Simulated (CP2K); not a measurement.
## Several settings converged on ZnSe (F-43m, 2 atoms in the cell)

```
CELL_PARAMETERS angstrom
      3.98925     0.00000     0.00000
      1.99462     3.45479     0.00000
      1.99462     1.15160     3.25721
ATOMIC_POSITIONS crystal
  Zn 0.00000 0.00000 0.00000
  Se 0.25000 0.25000 0.25000
```

Base method: LDA (Pade form), GPW, DZVP-MOLOPT-SR-GTH basis, GTH-PADE potentials (GTH_POTENTIALS) (CP2K).

Base settings: CUTOFF = 600 Ry; REL_CUTOFF = 50 Ry; SMEAR/METHOD = FERMI_DIRAC; ELECTRONIC_TEMPERATURE = 116.05 K; KPOINTS/SCHEME = MONKHORST-PACK 3 3 3; XC_FUNCTIONAL = PADE; Zn/BASIS_SET = DZVP-MOLOPT-SR-GTH-q12; Zn/POTENTIAL = GTH-PADE-q12; Se/BASIS_SET = DZVP-MOLOPT-SR-GTH-q6; Se/POTENTIAL = GTH-PADE-q6.

Core times come from one kind of shared machine, to one figure; runs under 30 s give none.

**Zone-centre phonons against the cutoff**

In this ladder: EPS_SCF = 1e-08; SMEAR/METHOD = default; ELECTRONIC_TEMPERATURE = default; EXTRAPOLATION = USE_GUESS; DX = 0.01 bohr.

The mesh stays at the base's, so the ladder's end is converged at best in this setting alone.

Frequencies are those of the unrelaxed cell, without the LO-TO term of polar crystals.

Only quantities that move along the ladder and can be compared are tabulated.

| CUTOFF | highest zone-centre frequency (cm⁻¹) | core time / last (rough) |
|---|---|---|
| 300 Ry | 204.8 | 0.9 |
| 420 Ry | 208.9 | 1 |
| 600 Ry | 209.7 | 1 |
| 720 Ry | 210.3 | 1 |
| 900 Ry | 210.3 | 1 |

Coarsest CUTOFF that holds the highest zone-centre frequency within 5 cm⁻¹ of the last step, with all finer ones: 420 Ry; the step before is off by 5.5 cm⁻¹.

**The size of the supercell around a displaced atom**

On ZnSe (F-43m, 4 atoms in the cell), and larger cells.

In this ladder: GAMMA_CENTERED = T.

Steps: 2 x 1 x 1 supercell, one Zn atom moved by 0.02 angstrom along a cubic axis (a1 + a2 - a3 of the two-atom cell above); 2 x 2 x 1 supercell, one Zn atom moved by 0.02 angstrom along the same axis; then 2 x 2 x 2. The k-meshes are 2 x 3 x 3, 2 x 2 x 3 and 2 x 2 x 2: each doubled direction goes from 3 points to 2, which samples it more densely than before, so the changes below mix cell size with k-sampling.

Only quantities that move along the ladder and can be compared are tabulated.

| atoms | largest change of a force by the displacement (eV/Å) |
|---|---|
| 4 | 0.1232 |
| 8 | 0.1416 |
| 16 | 0.1282 |

Smallest size that holds the largest change of a force by the displacement within 0.002 eV/Å: not settled: the last two steps still differ by 0.013 eV/Å, over half the tolerance, so the ladder does not show it.

On the base run: the starting cell has typed, rounded lattice constants, without a prior relaxation at this level. Its lattice was rescaled by up to half a per cent. Values carry the incompleteness of an atom-centred basis.
